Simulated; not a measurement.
ZnO under load (space group P6_3mc), PBE with spin-orbit coupling, rigid bands. Condition of this run: hydrostatic pressure of -4.4 GPa (compression positive) (the target of the relaxation). Band gap 0.75 eV, N_c = 1.47e18 cm⁻³ and N_v = 8.49e19 cm⁻³ at 300 K, conductivity masses along z (a = (3.27, 0.00, 0.00) Å; b = (-1.63, 2.83, 0.00) Å; c = (0.00, 0.00, 5.27) Å) of 0.159 mₑ (electrons) and 2.87 mₑ (holes). Take k_BT = 0.02585 eV.

**Question.** Find the intrinsic carrier density and the intrinsic Fermi level.

**Answer.** n_i = √(N_c N_v) exp(−E_g/2k_BT) = 1.12e19 × exp(−14.51) = 5.6e12 cm⁻³. The level lies (k_BT/2) ln(N_v/N_c) = 52 meV from mid-gap (positive towards the conduction band). Each 0.1 eV added to the gap lowers n_i by a factor of 6.9.

**Question.** What thermal injection velocity √(2k_BT/πm) limits a ballistic channel along the direction named?

**Answer.** 1.35e7 cm/s for electrons and 3.18e6 cm/s for holes, a ratio of √(m_h/m_e) = 4.25, for dilute carriers.

Rigid bands with the computed gap, which PBE puts far too low for ZnO, so the real intrinsic density is many orders of magnitude smaller; masses take one relaxation time for all states. Geometry: cell and atoms relaxed with PBEsol.
